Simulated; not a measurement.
Cs2AgBiBr6: response to strain

The reference is Cs₂AgBiBr₆ (space group Fm-3m, No. 225).

```
CELL_PARAMETERS angstrom
      0.00000     5.73845     5.73845
      5.73845     0.00000     5.73845
      5.73845     5.73845     0.00000
ATOMIC_POSITIONS crystal
  Cs 0.25000 0.25000 0.25000
  Cs 0.75000 0.75000 0.75000
  Ag 0.50000 0.50000 0.50000
  Bi 0.00000 0.00000 0.00000
  Br 0.74865 0.25135 0.25135
  Br 0.25135 0.74865 0.74865
  Br 0.25135 0.74865 0.25135
  Br 0.74865 0.25135 0.74865
  Br 0.25135 0.25135 0.74865
  Br 0.74865 0.74865 0.25135
```

Cartesian axes are those of the cell as printed.

Strains are applied to the cell and any free atomic positions relax; under biaxial strain the out-of-plane vector relaxes too.

Level of theory: Kohn–Sham DFT with the PBE functional, run with PAW and 420 eV plane waves, scalar-relativistic without spin-orbit coupling, earlier PAW set.

Notes on the quantities. pressure: mean of the normal stresses, compression positive.

| variant | band gap | gap character | pressure | space group |
|---|---|---|---|---|
| base | 1.33 eV | indirect, X → L | 0.1 kbar | Fm-3m (No. 225) |
| biaxial strain −4.07 %, plane normal [001], relaxed out of plane | ? | indirect, X → N | ? | I4/mmm (No. 139) |
| biaxial strain −0.96 %, plane normal [110], relaxed out of plane | 1.26 eV | indirect, X → R | 1.9 kbar | Immm (No. 71) |
| isotropic strain −3.34 % | 1.15 eV | indirect, X → L | 28.1 kbar | Fm-3m (No. 225) |
| uniaxial strain ε_yy = −0.57 % | 1.29 eV | indirect, M → N | 1.3 kbar | I4/mmm (No. 139) |
| uniaxial strain ε_zz = −3.52 % | 1.13 eV | indirect, M → N | 9.1 kbar | I4/mmm (No. 139) |
| uniaxial strain ε_zz = +0.39 % | 1.33 eV | indirect, X → N | -0.7 kbar | I4/mmm (No. 139) |

Q: Complete the table.

A: 
- biaxial strain −4.07 %, plane normal [001], relaxed out of plane, band gap: 1.04 eV
- biaxial strain −4.07 %, plane normal [001], relaxed out of plane, pressure: 13.7 kbar

Spin-orbit coupling, missing from the scalar runs, can matter with Bi. No phonon test of stability was made. k-point labels follow each cell's own Brillouin zone.
